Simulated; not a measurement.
Start from CdSe in the zinc blende structure (space group F-43m, No. 216; a = 6.196 Å). Axes: x, y, z lie along the cube axes.

The values are results of DFT with PBE, PAW potentials and a 420 eV plane-wave cutoff, no spin-orbit coupling, not measurements.

Strains are applied to the cell and any free atomic positions relax; under biaxial strain the out-of-plane vector relaxes too.

One change was made to it. Results:

```json
[
 {"quantity": "volume per atom", "base": "29.74 Å³", "after": "30.17 Å³"},
 {"quantity": "energy relative to the base (free energy F)", "base": "0 meV/atom", "after": "+2.3 meV/atom"}
]
```

### Question
Which change produced these results?
A. biaxial strain +0.42 %, plane normal [111], relaxed out of plane
B. biaxial strain −1.25 %, plane normal [111], relaxed out of plane
C. biaxial strain +1.25 %, plane normal [111], relaxed out of plane
D. biaxial strain −0.42 %, plane normal [111], relaxed out of plane

### Answer
C, biaxial strain +1.25 %, plane normal [111], relaxed out of plane. For comparison, the volume per atom in the other runs: biaxial strain +0.42 %, plane normal [111], relaxed out of plane gives 29.88 Å³; biaxial strain −1.25 %, plane normal [111], relaxed out of plane gives 29.30 Å³; biaxial strain −0.42 %, plane normal [111], relaxed out of plane gives 29.59 Å³.

No phonon test of stability was made.
